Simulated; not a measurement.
The parent structure is KNbO$_{3}$ in the cubic perovskite structure (space group Pm-3m, No. 221).

```
CELL_PARAMETERS angstrom
      3.99630     0.00000     0.00000
      0.00000     3.99630     0.00000
      0.00000     0.00000     3.99630
ATOMIC_POSITIONS crystal
  K  0.00000 0.00000 0.00000
  Nb 0.50000 0.50000 0.50000
  O  0.00000 0.50000 0.50000
  O  0.50000 0.50000 0.00000
  O  0.50000 0.00000 0.50000
```

Cartesian axes are those of the cell as printed.

Computed with r2SCAN (PAW, spin-orbit coupling left out), earlier PAW set.

For the base:

The band gap is 1.95 eV. The smallest direct gap is 2.63 eV and the shortest interatomic distance is 1.998 Å.

Now apply this change: tensile biaxial strain of 0.66 % in the plane normal to [001], as in epitaxy on a mismatched substrate; the out-of-plane cell vector and the atoms relax.

Question: Estimate the effect on the band gap.

Answer: The band gap shrinks by 0.04 eV (1.95 eV → 1.91 eV).

Question: What happens to the in-plane stress?

Answer: The mean in-plane stress (compression positive) comes out as -3.0 GPa.

Question: What happens to the smallest direct gap?

Answer: The smallest direct gap falls by 0.03 eV to 2.60 eV.

Question: What happens to the shortest interatomic distance?

Answer: The shortest interatomic distance falls by 0.005 Å, from 1.998 Å to 1.993 Å.

No phonon test of stability was made. Many cubic perovskites are stable only at high temperature; tilts and polar distortions were not tested. This is not the structure that KNbO3 has at room temperature and ambient pressure.
